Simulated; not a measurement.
By hand: energy of one form of ZnSnO3 over another

Subject: the energy of one form of ZnSnO3 over another. The value is E(A) − E(B), in meV per atom.

A: ZnSnO3 (R-3), 10 atoms in the cell; this is a cell whose start was taken from, or built on, an entry of a structure database, and that this text hasn't matched to a measured one.
```
CELL_PARAMETERS angstrom
     -2.68586     4.65205     0.00000
     -5.37173     0.00000     0.00000
     -2.68586     1.55068     4.75932
ATOMIC_POSITIONS crystal
  Zn 0.63360 0.63360 0.09920
  Zn 0.36640 0.36640 0.90080
  Sn 0.84979 0.84979 0.45062
  Sn 0.15021 0.15021 0.54938
  O  0.24009 0.94953 0.25574
  O  0.75991 0.05047 0.74426
  O  0.55464 0.24009 0.25574
  O  0.44536 0.75991 0.74426
  O  0.94953 0.55464 0.25574
  O  0.05047 0.44536 0.74426
```

B: ZnSnO3 (R3c), 10 atoms in the cell; this is a cell whose start was taken from, or built on, an entry of a structure database, and that this text hasn't matched to a measured one.
```xyz
10
Lattice="-2.6710 4.6263 0.0000 -5.3420 0.0000 0.0000 -2.6710 1.5421 4.7363" Properties=species:S:1:pos:R:3 pbc="T T T"
Zn    -2.6710     1.5421     0.7096
Zn    -8.0130     4.6263     3.0777
Sn    -2.6710     1.5421     4.7099
Sn    -5.3420     3.0842     2.3417
O     -6.1076     1.4292     1.3577
O     -6.3925     4.5748     1.3577
O     -3.5259     3.2487     1.3577
O     -4.5764     4.5134     3.7259
O     -6.9626     3.0327     3.7259
O     -4.4871     1.7066     3.7259
```

Method: PAW, neutral cells at 0 K with nuclei at rest, on structures from PBE. The program runs with its default PAW set. Other levels take these structures. The lattices are those relaxed with PBE, so at other levels the solids can be strained, which adds to the spread. A dispersion term (D3(BJ), or D4 for r2SCAN) was computed beside these levels and is taken off wherever the name lacks it. Spin-orbit coupling is left out.

Total energies of the cells in eV, at zero smearing width. They compare only within one column; the weights balance every element.

```json
[
 {"cell": "A: ZnSnO3 (R-3)", "atoms": "10", "weight": "+1", "PBE": "-22091.09832", "RPBE": "-22129.35809"},
 {"cell": "B: ZnSnO3 (R3c)", "atoms": "10", "weight": "−1", "PBE": "-22091.23276", "RPBE": "-22129.43034"}
]
```

PBE: (-22091.09832) − (-22091.23276) = 0.134 eV; dividing by 10 atoms gives 13 meV/atom.

RPBE: (-22129.35809) − (-22129.43034) = 0.072 eV; dividing by 10 atoms gives 7 meV/atom.

What follows from the PBE value: Against the thermal energy at 300 K, k_BT = 25.9 meV, the difference of 13.4 meV per atom is 0.52 k_BT. To turn the order at 1000 K, where k_BT = 86.2 meV, the higher one would need 0.16 k_B per atom more entropy.
